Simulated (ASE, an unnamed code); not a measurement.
CoSi2 (fluorite type), cell Co32Si64, with the crystal as the starting point [in the CHGNet run: it stayed crystalline; mean temperature 1226 K (target 1200 K); density 4.73 g/cm³, volume +5 % from the start crystal's], 1200 K. 6 frames were taken from MD with the machine-learned potential CHGNet 0.3.0 (ASE) and computed both with PBE in the unnamed code and with the machine-learned potential CHGNet 0.3.0.

```yaml
plane_wave_cutoff: 420 eV
k-points: one point, (1/4, 1/4, 1/4)
Fermi-Dirac width: 0.103 eV
spin: not polarised; no spin-orbit coupling
```

The cell was prepared with CHGNet: settle: 800 steps of 2.0 fs, 1200 K, Langevin with a Berendsen-type barostat every 10 steps; hold: 300 steps, 1200 K, NVT (Langevin) at the mean cell. The single k-point off the zone centre breaks the cell's symmetry and adds a spurious shear stress. A crystal that survives a few picoseconds in a small periodic cell needn't be the stable phase at this temperature. Local magnetic moments are left out. On the run's last frame a denser k-mesh moved the forces by 0.035 eV/Å rms, the static pressure by -0.01 GPa and the free energy by 2 meV/atom, which is about how far such values are converged.

Problem. Is the potential accurate for this state? Give its errors.

Solution. 
```json
{
 "rms force component in DFT": "1.31 eV/Å",
 "rms force difference, CHGNet less DFT": "0.477 eV/Å",
 "relative_force_difference": "36 %",
 "slope of CHGNet against DFT forces": "0.67",
 "rms_difference_of_relative_energies": "5.0 meV/atom",
 "spread of DFT energies over the frames": "13.5 meV/atom",
 "static pressure, CHGNet less DFT": "-2.53 GPa",
 "force_difference_by_element": "Co 0.437, Si 0.496 eV/Å"
}
```
Forces are off by 36 % of their rms size. The potential was trained on another code's PBE and PBE+U relaxation paths of database crystals (MPtrj), so part of the difference is that of settings: a denser k-mesh moves the DFT forces of one frame by 0.035 eV/Å rms and its pressure by -0.01 GPa.
